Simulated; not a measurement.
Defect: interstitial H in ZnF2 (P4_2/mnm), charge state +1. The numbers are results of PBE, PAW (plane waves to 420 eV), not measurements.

Cell of 72 host sites held at the relaxed PBE lattice; the Γ point alone; Fermi-Dirac width 0.01 eV, spin-restricted; finite-size errors left in. Energies are static. The charge state is imposed; whether it is stable for some Fermi level was not computed. Sites that were not tried may lie lower.

Barriers: single points on a 2×2×2 k-point mesh shifted by half a step at the bands' geometries.

The step: several atoms move together, H the farthest; the atom moves 1.07 Å along (0.17, 0.04, 0.21) of the unit cell; the moving atom starts with neighbours F at 1.15, F at 1.18 Å and ends with F at 1.14, F at 1.18 Å.

### Question
What is the computed migration barrier of this step (PBE, PAW)?

### Answer
0.23 eV forward and 0.061 eV backward. At the saddle the moving atom has neighbours F at 0.98, F at 1.74, F at 2.09 Å. The saddle point's order was not checked.
